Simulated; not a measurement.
The reference is PtSe2 in the CdI2 type structure (space group P-3m1, No. 164; a = 3.739 Å, c = 4.630 Å; layered).

The values are results of PBEsol-D3(BJ), no spin-orbit coupling, not measurements.

Base values:

| Item | Value |
|---|---|
| Lattice parameter a | 3.739 Å |
| Band gap | zero |
| c/a ratio | 1.238 |

It is then changed as follows: a negative pressure, −1 GPa.

Question: How does this affect the lattice parameter a, band gap and c/a ratio?

Answer: The lattice parameter a increases by 0.007 Å (3.739 Å → 3.746 Å); the band gap stays zero; the c/a ratio increases by 0.009 (1.238 → 1.247).

Load acts through the strain it causes; cell and atoms are relaxed under it. No phonon test of stability was made. The final runs are not spin-polarised.
